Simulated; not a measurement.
Consider the following.

```yaml
crystal:
  lattice:
    - [2.98419, 0.00000, 0.00000]
    - [1.49210, 2.58438, 0.00000]
    - [1.49210, -0.86146, 2.51779]
  atoms:
    - { symbol: Be, position: [0.49896, 0.25052, 0.75156] }
    - { symbol: Be, position: [0.50104, 0.74948, 0.24844] }
    - { symbol: C, position: [0.00000, 0.00000, 0.00000] }
```

No spin polarisation.

Level of theory: PBE, PAW, cutoff 420 eV, spin-orbit coupling left out. Γ-centred 13×13×13 mesh, Fermi–Dirac width 0.05 eV.

Problem. What is the computed pressure (mean of the normal stresses, compression positive)?

Solution. 9.71 GPa.

Problem. Estimate the smallest direct gap.

Solution. 3.59 eV.

The cells carry an imposed strain or load. No phonon test of stability was made. The cell was made from Be2C (space group Fm-3m, No. 225) by this change: biaxial strain −2.50 %, plane normal [111], relaxed out of plane.
